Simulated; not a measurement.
Time series of an NVE run of InAs (zinc blende), cell In32As32, with the crystal as the starting point, below the real material's melting point [in the run: it stayed crystalline; density 5.05 g/cm³, volume +12 % from the start crystal's, which was set at a = 6.06 Å and not relaxed in PBE, so this is not thermal expansion alone]. All values below come from PBE (plane waves, PAW, Γ point only). Free energies are counted from the first row's. On the run's last frame a denser k-mesh moved the forces by 0.050 eV/Å rms, the static pressure by -0.56 GPa and the free energy by -48 meV/atom, which is about how far such values are converged.

```json
[
 {"t (fs)": "0.0", "F − F0 (eV)": "0.000", "E_kin (eV)": "8.168", "P (GPa)": "-0.48"},
 {"t (fs)": "36.0", "F − F0 (eV)": "0.290", "E_kin (eV)": "7.880", "P (GPa)": "-0.35"},
 {"t (fs)": "72.0", "F − F0 (eV)": "-0.984", "E_kin (eV)": "9.151", "P (GPa)": "-0.80"},
 {"t (fs)": "108.0", "F − F0 (eV)": "-0.747", "E_kin (eV)": "8.915", "P (GPa)": "-0.88"},
 {"t (fs)": "144.0", "F − F0 (eV)": "-0.542", "E_kin (eV)": "8.709", "P (GPa)": "-0.56"},
 {"t (fs)": "180.0", "F − F0 (eV)": "0.062", "E_kin (eV)": "8.108", "P (GPa)": "-0.11"},
 {"t (fs)": "216.0", "F − F0 (eV)": "-1.888", "E_kin (eV)": "10.055", "P (GPa)": "-0.45"},
 {"t (fs)": "252.0", "F − F0 (eV)": "-1.558", "E_kin (eV)": "9.726", "P (GPa)": "-0.63"},
 {"t (fs)": "288.0", "F − F0 (eV)": "-0.653", "E_kin (eV)": "8.821", "P (GPa)": "-0.48"},
 {"t (fs)": "324.0", "F − F0 (eV)": "0.127", "E_kin (eV)": "8.043", "P (GPa)": "-0.20"},
 {"t (fs)": "360.0", "F − F0 (eV)": "0.067", "E_kin (eV)": "8.102", "P (GPa)": "-0.19"},
 {"t (fs)": "396.0", "F − F0 (eV)": "-0.991", "E_kin (eV)": "9.158", "P (GPa)": "-0.62"},
 {"t (fs)": "432.0", "F − F0 (eV)": "-0.726", "E_kin (eV)": "8.894", "P (GPa)": "-0.83"},
 {"t (fs)": "468.0", "F − F0 (eV)": "-0.229", "E_kin (eV)": "8.398", "P (GPa)": "-0.69"},
 {"t (fs)": "504.0", "F − F0 (eV)": "-0.489", "E_kin (eV)": "8.658", "P (GPa)": "-0.67"},
 {"t (fs)": "540.0", "F − F0 (eV)": "-1.194", "E_kin (eV)": "9.361", "P (GPa)": "-0.83"},
 {"t (fs)": "576.0", "F − F0 (eV)": "-0.207", "E_kin (eV)": "8.377", "P (GPa)": "-0.69"},
 {"t (fs)": "612.0", "F − F0 (eV)": "-0.582", "E_kin (eV)": "8.750", "P (GPa)": "-0.55"},
 {"t (fs)": "648.0", "F − F0 (eV)": "-1.211", "E_kin (eV)": "9.380", "P (GPa)": "-0.47"},
 {"t (fs)": "684.0", "F − F0 (eV)": "-1.454", "E_kin (eV)": "9.622", "P (GPa)": "-0.45"},
 {"t (fs)": "720.0", "F − F0 (eV)": "-1.145", "E_kin (eV)": "9.314", "P (GPa)": "-0.46"},
 {"t (fs)": "756.0", "F − F0 (eV)": "-1.121", "E_kin (eV)": "9.288", "P (GPa)": "-0.57"},
 {"t (fs)": "792.0", "F − F0 (eV)": "-0.217", "E_kin (eV)": "8.386", "P (GPa)": "-0.39"},
 {"t (fs)": "828.0", "F − F0 (eV)": "-0.160", "E_kin (eV)": "8.329", "P (GPa)": "-0.44"},
 {"t (fs)": "864.0", "F − F0 (eV)": "-0.693", "E_kin (eV)": "8.861", "P (GPa)": "-0.64"},
 {"t (fs)": "900.0", "F − F0 (eV)": "-0.752", "E_kin (eV)": "8.921", "P (GPa)": "-0.65"},
 {"t (fs)": "936.0", "F − F0 (eV)": "-0.879", "E_kin (eV)": "9.047", "P (GPa)": "-0.73"},
 {"t (fs)": "972.0", "F − F0 (eV)": "-0.340", "E_kin (eV)": "8.509", "P (GPa)": "-0.62"},
 {"t (fs)": "1008.0", "F − F0 (eV)": "-0.556", "E_kin (eV)": "8.724", "P (GPa)": "-0.53"},
 {"t (fs)": "1044.0", "F − F0 (eV)": "-1.217", "E_kin (eV)": "9.384", "P (GPa)": "-0.62"},
 {"t (fs)": "1080.0", "F − F0 (eV)": "-1.111", "E_kin (eV)": "9.279", "P (GPa)": "-0.64"},
 {"t (fs)": "1116.0", "F − F0 (eV)": "-0.484", "E_kin (eV)": "8.652", "P (GPa)": "-0.55"},
 {"t (fs)": "1152.0", "F − F0 (eV)": "-0.454", "E_kin (eV)": "8.621", "P (GPa)": "-0.44"},
 {"t (fs)": "1188.0", "F − F0 (eV)": "-0.052", "E_kin (eV)": "8.220", "P (GPa)": "-0.39"},
 {"t (fs)": "1224.0", "F − F0 (eV)": "-0.726", "E_kin (eV)": "8.895", "P (GPa)": "-0.52"},
 {"t (fs)": "1260.0", "F − F0 (eV)": "-1.788", "E_kin (eV)": "9.954", "P (GPa)": "-0.59"},
 {"t (fs)": "1296.0", "F − F0 (eV)": "-0.128", "E_kin (eV)": "8.299", "P (GPa)": "-0.49"},
 {"t (fs)": "1332.0", "F − F0 (eV)": "-0.915", "E_kin (eV)": "9.082", "P (GPa)": "-0.66"},
 {"t (fs)": "1368.0", "F − F0 (eV)": "-1.478", "E_kin (eV)": "9.644", "P (GPa)": "-0.70"},
 {"t (fs)": "1404.0", "F − F0 (eV)": "-0.200", "E_kin (eV)": "8.369", "P (GPa)": "-0.41"},
 {"t (fs)": "1440.0", "F − F0 (eV)": "-0.835", "E_kin (eV)": "9.002", "P (GPa)": "-0.47"},
 {"t (fs)": "1476.0", "F − F0 (eV)": "-0.734", "E_kin (eV)": "8.901", "P (GPa)": "-0.44"},
 {"t (fs)": "1512.0", "F − F0 (eV)": "-0.330", "E_kin (eV)": "8.499", "P (GPa)": "-0.31"},
 {"t (fs)": "1548.0", "F − F0 (eV)": "-1.355", "E_kin (eV)": "9.522", "P (GPa)": "-0.49"},
 {"t (fs)": "1584.0", "F − F0 (eV)": "0.059", "E_kin (eV)": "8.110", "P (GPa)": "-0.57"},
 {"t (fs)": "1620.0", "F − F0 (eV)": "-0.324", "E_kin (eV)": "8.492", "P (GPa)": "-0.81"},
 {"t (fs)": "1656.0", "F − F0 (eV)": "-1.172", "E_kin (eV)": "9.339", "P (GPa)": "-0.73"},
 {"t (fs)": "1692.0", "F − F0 (eV)": "-0.577", "E_kin (eV)": "8.745", "P (GPa)": "-0.31"},
 {"t (fs)": "1728.0", "F − F0 (eV)": "-0.962", "E_kin (eV)": "9.130", "P (GPa)": "-0.27"},
 {"t (fs)": "1764.0", "F − F0 (eV)": "-1.508", "E_kin (eV)": "9.674", "P (GPa)": "-0.44"},
 {"t (fs)": "1800.0", "F − F0 (eV)": "-0.762", "E_kin (eV)": "8.930", "P (GPa)": "-0.31"},
 {"t (fs)": "1836.0", "F − F0 (eV)": "-1.009", "E_kin (eV)": "9.176", "P (GPa)": "-0.43"},
 {"t (fs)": "1872.0", "F − F0 (eV)": "-0.255", "E_kin (eV)": "8.424", "P (GPa)": "-0.63"},
 {"t (fs)": "1908.0", "F − F0 (eV)": "-0.527", "E_kin (eV)": "8.695", "P (GPa)": "-0.89"},
 {"t (fs)": "1944.0", "F − F0 (eV)": "-0.986", "E_kin (eV)": "9.154", "P (GPa)": "-0.90"},
 {"t (fs)": "1980.0", "F − F0 (eV)": "-0.144", "E_kin (eV)": "8.313", "P (GPa)": "-0.47"},
 {"t (fs)": "2016.0", "F − F0 (eV)": "-0.423", "E_kin (eV)": "8.590", "P (GPa)": "-0.48"},
 {"t (fs)": "2052.0", "F − F0 (eV)": "-0.834", "E_kin (eV)": "9.003", "P (GPa)": "-0.68"},
 {"t (fs)": "2088.0", "F − F0 (eV)": "-0.999", "E_kin (eV)": "9.166", "P (GPa)": "-0.75"},
 {"t (fs)": "2124.0", "F − F0 (eV)": "-1.071", "E_kin (eV)": "9.239", "P (GPa)": "-0.68"},
 {"t (fs)": "2160.0", "F − F0 (eV)": "-1.344", "E_kin (eV)": "9.511", "P (GPa)": "-0.55"},
 {"t (fs)": "2196.0", "F − F0 (eV)": "-0.906", "E_kin (eV)": "9.074", "P (GPa)": "-0.44"},
 {"t (fs)": "2232.0", "F − F0 (eV)": "-0.355", "E_kin (eV)": "8.525", "P (GPa)": "-0.53"},
 {"t (fs)": "2268.0", "F − F0 (eV)": "-1.412", "E_kin (eV)": "9.579", "P (GPa)": "-0.73"},
 {"t (fs)": "2304.0", "F − F0 (eV)": "-0.930", "E_kin (eV)": "9.099", "P (GPa)": "-0.63"},
 {"t (fs)": "2340.0", "F − F0 (eV)": "-0.403", "E_kin (eV)": "8.572", "P (GPa)": "-0.76"},
 {"t (fs)": "2376.0", "F − F0 (eV)": "0.066", "E_kin (eV)": "8.103", "P (GPa)": "-0.81"},
 {"t (fs)": "2412.0", "F − F0 (eV)": "0.118", "E_kin (eV)": "8.050", "P (GPa)": "-0.71"},
 {"t (fs)": "2448.0", "F − F0 (eV)": "-0.058", "E_kin (eV)": "8.226", "P (GPa)": "-0.54"},
 {"t (fs)": "2484.0", "F − F0 (eV)": "-0.634", "E_kin (eV)": "8.802", "P (GPa)": "-0.34"},
 {"t (fs)": "2520.0", "F − F0 (eV)": "-1.091", "E_kin (eV)": "9.259", "P (GPa)": "-0.34"},
 {"t (fs)": "2556.0", "F − F0 (eV)": "-1.704", "E_kin (eV)": "9.872", "P (GPa)": "-0.44"}
]
```

Estimate the mean temperature and pressure of the run and judge its energy conservation.

With 3N − 3 = 189 degrees of freedom, T = 2⟨E_kin⟩/((3N − 3)k_B) = 1090 ± 5 K over all steps; mean pressure -0.55 ± 0.01 GPa; F + E_kin drifts by 0.00 meV/atom per ps, negligible against the kinetic energy.
